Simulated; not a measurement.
## Defect calculation: V_Mo+Re_Mo in bcc Mo

All values below come from PBE, PAW (plane waves to 420 eV). Details: 54-site cell; 4×4×4 shifted k-points; start: the Mo site; Mo 2.74 Å away; no spin–orbit coupling; not converged in cell size; the relaxation kept the symmetry of the starting site; relaxed from one start, so a lower configuration may exist.

Neighbours after relaxation, in Å: of the emptied site: Mo 2.71, Mo 2.71, Mo 2.71, Mo 2.72, Mo 2.73, Mo 2.73, Mo 2.73, Re 2.75 (the shell may go on); of the Re atom: Mo 2.70, Mo 2.71, Mo 2.71, Mo 2.71, Mo 2.73, Mo 2.73, Mo 2.73.

Formation energies E_f are those of the neutral cell. Chemical conditions: host crystal and elements as references (Δμ(Mo) = 0.00 eV, Δμ(Re) = 0.00 eV; Re taken from its element, since no compound that bounds it was computed at this level; only phases computed here count, gases as isolated molecules at 0 K). Reference phases: Mo: bcc Mo, Re: hcp Re.

| charge | moment (μB) | point group | largest move off a lattice site (Å) | E_f, host crystal and elements as references (eV) |
|---|---|---|---|---|
| 0 | not spin-polarised | C3v | 0.04 | 2.93 |

Point groups are those of the whole cell at tolerances of 0.03 and 0.1 Å ("near" where only the looser one holds); none is given for unsettled states.

All states together cost very roughly 40 core-minutes.
